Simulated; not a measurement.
The parent structure is SnO in the litharge type structure (space group P4/nmm, No. 129; a = 3.837 Å, c = 4.759 Å). Axes: x, y, z lie along a, b, c of the conventional cell.

Calculations: PBE-D3(BJ) (PAW; 420 eV plane waves; no spin-orbit coupling).

One change was made to it. Results:

```json
[
 {"quantity": "energy relative to the base (free energy F)", "base": "0 meV/atom", "after": "+15 meV/atom"},
 {"quantity": "volume per atom", "base": "17.52 Å³", "after": "17.42 Å³"},
 {"quantity": "space group", "base": "P4/nmm (No. 129)", "after": "Pmmn (No. 59)"},
 {"quantity": "band gap", "base": "zero", "after": "zero"}
]
```

Problem. Name the change that was made.
A. isotropic strain +1.97 %
B. 3 GPa uniaxial compression along x
C. isotropic strain +5.69 %
D. 5 GPa uniaxial tension along x

Solution. B, 3 GPa uniaxial compression along x. For comparison, the energy relative to the base in the other runs: isotropic strain +1.97 % gives +8.9 meV/atom; 5 GPa uniaxial tension along x gives +29 meV/atom; isotropic strain +5.69 % gives +66 meV/atom.

Real litharge-type SnO is a semiconductor; the zero gap of the parent is an error of PBE at this relaxed cell, where the bands just overlap. For such overlapping bands the 12 × 12 × 10 k-mesh is rough: anisotropic stresses are uncertain by several tenths of a GPa, and small strain energies follow. Relaxations keep the symmetry that start and load share; stability was not tested. So far from ambient conditions the real material may have changed phase. Whether a small gap is open or closed can change with the level of theory.
